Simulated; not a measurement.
Gap of wurtzite GaP, (10-10) cell, strained to CdO (GaP held in this type, which need not be the stable form; held in plane at the PBE lattice of wurtzite CdO, a hypothetical form, as CdO is rocksalt in nature), on one geometry relaxed at PBE.

Values marked by level come from r2SCAN (plane waves to 500 eV, PAW); HSE06 (plane waves to 420 eV, PAW). Geometries and values that name no level are of the first. Scalar-relativistic, without spin–orbit coupling. Its k-point mesh 9×5×5, Fermi–Dirac width 0.01 eV. HSE06 ran on meshes of its own (6×4×3); its edges and gaps are taken over the mesh and over extra points off it, mostly where PBE has its edges.

| level | gap (eV) |
|---|---|
| r2SCAN | ___ |
| HSE06 | 0.58 |

### Question
What belongs in the gaps?

### Answer

- r2SCAN, gap (eV): 0.13
